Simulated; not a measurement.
# Response to strain in Si3N4

The reference is Si3N4 (space group P6_3/m, No. 176).

```yaml
crystal:
  lattice:
    - [7.66352, 0.00000, 0.00000]
    - [-3.83176, 6.63680, 0.00000]
    - [0.00000, 0.00000, 2.92654]
  atoms:
    - { symbol: Si, position: [0.23108, 0.82498, 0.75000] }
    - { symbol: Si, position: [0.76892, 0.17502, 0.25000] }
    - { symbol: Si, position: [0.40610, 0.23108, 0.25000] }
    - { symbol: Si, position: [0.59390, 0.76892, 0.75000] }
    - { symbol: Si, position: [0.17502, 0.40610, 0.75000] }
    - { symbol: Si, position: [0.82498, 0.59390, 0.25000] }
    - { symbol: N, position: [0.33333, 0.66667, 0.75000] }
    - { symbol: N, position: [0.66667, 0.33333, 0.25000] }
    - { symbol: N, position: [0.96915, 0.67000, 0.75000] }
    - { symbol: N, position: [0.03085, 0.33000, 0.25000] }
    - { symbol: N, position: [0.29915, 0.96915, 0.25000] }
    - { symbol: N, position: [0.70085, 0.03085, 0.75000] }
    - { symbol: N, position: [0.33000, 0.29915, 0.75000] }
    - { symbol: N, position: [0.67000, 0.70085, 0.25000] }
```

Cartesian axes are those of the cell as printed.

Strains are applied to the cell and any free atomic positions relax; under biaxial strain the out-of-plane vector relaxes too; under stress the whole cell relaxes.

All numbers come from PBE, no spin-orbit coupling.

| change | volume per atom | band gap |
|---|---|---|
| base | 10.63 Å³ | 4.25 eV |
| biaxial strain +0.77 %, plane normal [001], relaxed out of plane | 10.76 Å³ | 4.38 eV |
| biaxial strain +1.59 %, plane normal [001], relaxed out of plane | 10.91 Å³ | 4.29 eV |
| uniaxial strain ε_yy = +2.43 % | 10.89 Å³ | 4.35 eV |
| uniaxial stress, 8 GPa tension along z | 10.75 Å³ | 3.88 eV |

Stability under load was not tested beyond the relaxation.
